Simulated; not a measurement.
Start of a relaxation of (InAs)7/(ZnS)7 zinc blende (110) superlattice on Ge (the substrate's cell is 0.3 % off cubic on its mesh, so the two in-plane strains differ):

```
CELL_PARAMETERS angstrom
      4.07765     0.00000     0.00000
      0.00000     5.75065     0.00000
      0.00000     0.00000    29.04898
ATOMIC_POSITIONS crystal
  In 0.00000 0.00000 0.00000
  As 0.50000 0.25000 0.00000
  In 0.50000 0.50000 0.07909
  As 0.00000 0.75000 0.07909
  In 0.00000 0.00000 0.15819
  As 0.50000 0.25000 0.15819
  In 0.50000 0.50000 0.23728
  As 0.00000 0.75000 0.23728
  In 0.00000 0.00000 0.31637
  As 0.50000 0.25000 0.31637
  In 0.50000 0.50000 0.39546
  As 0.00000 0.75000 0.39546
  In 0.00000 0.00000 0.47456
  As 0.50000 0.25000 0.47456
  Zn 0.50000 0.50000 0.54599
  S  0.00000 0.75000 0.54599
  Zn 0.00000 0.00000 0.60975
  S  0.50000 0.25000 0.60975
  Zn 0.50000 0.50000 0.67351
  S  0.00000 0.75000 0.67351
  Zn 0.00000 0.00000 0.73728
  S  0.50000 0.25000 0.73728
  Zn 0.50000 0.50000 0.80104
  S  0.00000 0.75000 0.80104
  Zn 0.00000 0.00000 0.86481
  S  0.50000 0.25000 0.86481
  Zn 0.50000 0.50000 0.92857
  S  0.00000 0.75000 0.92857
```

Method: PBE (plane waves to 420 eV, PAW). No spin–orbit coupling. Its k-point mesh 8×6×1, Fermi–Dirac width 0.01 eV.

Held fixed: cell quantities a, b, angles; free forces relaxed under 0.02 eV/Å.

What does it relax into, and how much energy is released?

The energy falls by 0.804 eV, and the end has space group Pmm2, which the start had and the run cannot lower.

```
CELL_PARAMETERS angstrom
      4.07765     0.00000     0.00000
      0.00000     5.75065     0.00000
      0.00000     0.00000    29.22480
ATOMIC_POSITIONS crystal
  In 0.00000 0.99156 0.00132
  As 0.50000 0.26879 0.99736
  In 0.50000 0.47469 0.07799
  As 0.00000 0.75404 0.07883
  In 0.00000 0.97970 0.15784
  As 0.50000 0.25712 0.15793
  In 0.50000 0.48003 0.23728
  As 0.00000 0.75714 0.23728
  In 0.00000 0.97970 0.31671
  As 0.50000 0.25712 0.31663
  In 0.50000 0.47469 0.39657
  As 0.00000 0.75404 0.39573
  In 0.00000 0.99156 0.47323
  As 0.50000 0.26879 0.47719
  Zn 0.50000 0.51054 0.54641
  S  0.00000 0.74376 0.54757
  Zn 0.00000 0.01328 0.61003
  S  0.50000 0.24894 0.60995
  Zn 0.50000 0.50999 0.67367
  S  0.00000 0.74965 0.67341
  Zn 0.00000 0.00940 0.73728
  S  0.50000 0.24932 0.73728
  Zn 0.50000 0.50999 0.80089
  S  0.00000 0.74965 0.80115
  Zn 0.00000 0.01328 0.86453
  S  0.50000 0.24894 0.86461
  Zn 0.50000 0.51054 0.92814
  S  0.00000 0.74376 0.92699
```
